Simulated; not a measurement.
Base system: Mg2Ge in the anti-fluorite structure (space group Fm-3m, No. 225; a = 6.421 Å).

Perturbation: cell and atoms relaxed at a pressure of 5 GPa.

Levels (PAW): PBE (420 eV, scalar-relativistic without spin-orbit coupling); HSE06 (420 eV, no spin-orbit coupling); PBE+SOC (420 eV, with spin-orbit coupling).

One geometry, relaxed with PBE, under each level:

```csv
level,band gap,lowest conduction level above the VBM at special points,pressure
PBE,0.09 eV,X 0.09 eV; K 0.76 eV; U 0.76 eV; Γ 1.43 eV,5.0 GPa
HSE06,0.47 eV,X 0.47 eV; K 1.21 eV; U 1.21 eV; Γ 2.13 eV,–
PBE+SOC,zero,–,5.0 GPa
```

Single points use the geometry relaxed with PBE. HSE06 was sampled on its mesh, a few special points and the semilocal edge points, so its gap is an upper bound. Differences between runs with and without spin-orbit coupling are approximate. Load acts through the strain it causes; cell and atoms are relaxed under it. Stability against distortions was not tested. No other phases were tried under pressure. Gaps under 0.05 eV, about the width of the smearing, are given as zero. A zero or small gap of Mg2Ge can be the functional's error rather than a property of the material.
